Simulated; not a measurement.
Abridged output:

```
Pseudopotential: W, paw, valence charge 14
Pseudopotential: S, paw, valence charge 6
Pseudopotential: Se, paw, valence charge 16
Crystal: 12 atoms, lattice volume = 230.548 Å³
Basis set: ecut = 420 eV, 4609 PW (Γ), exchange–correlation on 48×48×360 points (8 copies of the dense FFT grid, shifted against one another)
Bands: 94, of which v1, the nominal top of the filled ones, is band 82 counted from 1 (81 counted from 0)
Symmetry: 12 space group operations
k-points: 38 of 288
Functional: x = pbe(κ = 0.804, μ = 0.2195149727645171), c = pbe(β = 0.06672455060314922)
SCF iter   1: F=—  HF=-76170.576471 eV  |F-HF|=—  |Δ(HF+E_count)|=         —  Δρ=4.79e-3  dr2=8.07e-2  ethr=1.77e-3  ⟨swp⟩=5.9  Hψ=13712  notcnv=0
SCF iter   2: F=—  HF=-76170.583763 eV  |F-HF|=—  |Δ(HF+E_count)|=   7.29e-3  Δρ=2.72e-3  dr2=1.44e-2  ethr=4.92e-5  ⟨swp⟩=1.9  Hψ=4515  notcnv=0  defer=29
SCF 1 converged in 11 iterations: F = -76170.588653 eV  dr2 = 8.29e-10
SCF converged after 11 iterations
Free energy (F): -76170.588653 eV
Internal energy: -76170.588605 eV  (E = F + TS)
E sigma→0 (E₀):  -76170.588629 eV
Entropy (-TS):   -0.000048 eV (-0.004 meV/atom)
Fermi energy:    13.481836 eV
  E_disp       = -5.594178  (pairwise vdW)
--- Forces (eV/Å), atoms counted from 1 ---
  atom   1  W      0.00000000     0.00000000    -0.00111766
  atom   2  W     -0.00000000     0.00000000    -0.00150500
  atom   3  W      0.00000000    -0.00000000     0.00150500
  atom   4  W     -0.00000000    -0.00000000     0.00111766
  atom   5  S     -0.00000000     0.00000000    -0.00275627
  atom   6  Se    -0.00000000     0.00000000    -0.00179182
  atom   7  Se     0.00000000    -0.00000000    -0.00062015
  atom   8  Se    -0.00000000    -0.00000000    -0.00006918
  atom   9  Se     0.00000000    -0.00000000     0.00179182
  atom  10  S      0.00000000    -0.00000000     0.00275627
  atom  11  Se    -0.00000000     0.00000000     0.00006918
  atom  12  Se     0.00000000     0.00000000     0.00062015
--- Stress (GPa, compression-positive) ---
       -0.002917       0.000000       0.000000
        0.000000      -0.002917      -0.000000
        0.000000      -0.000000       0.001719
  P = ⅓ Tr σ = -0.0014 GPa (-0.014 kbar)
```

What was computed, and what are the main results?

W2Se3S, 12 atoms in the cell, with Kohn–Sham DFT with the PBE-D3(BJ) functional, run with PAW and 420 eV plane waves, scalar-relativistic without spin-orbit coupling. The last SCF converged to F = -76170.588653 eV, or -6347.5491 eV per atom, at a pressure of 0.00 GPa. The total energy compares only with runs of the same code, potentials and settings.

Each cell is one ordered arrangement of few atoms, which overstates ordering effects compared with a random alloy. Spin-orbit coupling, missing from the scalar runs, can matter with W. No phonon test of stability was made. The cell was made from WS2 by this change: x(Se) = 0.75, 12 atoms, P-3m1.
